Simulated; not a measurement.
The boundary is one mirror-built cell; no search for the lowest one was made.

System: mirror twin boundary on (102) in Zr (P6_3/mmc), close pairs merged, in-plane lattice of the filed cell; relaxed on a coarser mesh with the in-plane cell held.

The resistance of the junction is A R = A (h/e²)[1/T − 1/(2N₁) − 1/(2N₂)] a spin, with T the transmission and N₁, N₂ the leads' channels in a cell of area A; the spins conduct in parallel.

Values are means of three energies within 0.05 eV of the Fermi level, on a potential converged at a Fermi-Dirac width of 0.05 eV. Resistances leave out the leads' Sharvin resistance. Spin-orbit coupling is left out.

### Question
Predict the specific resistance of the junction and the share of channels that pass from PBE.

### Answer
AR = 1.3 × 10⁻¹⁵ Ω m²; 59 % of the channels of the narrower lead pass.
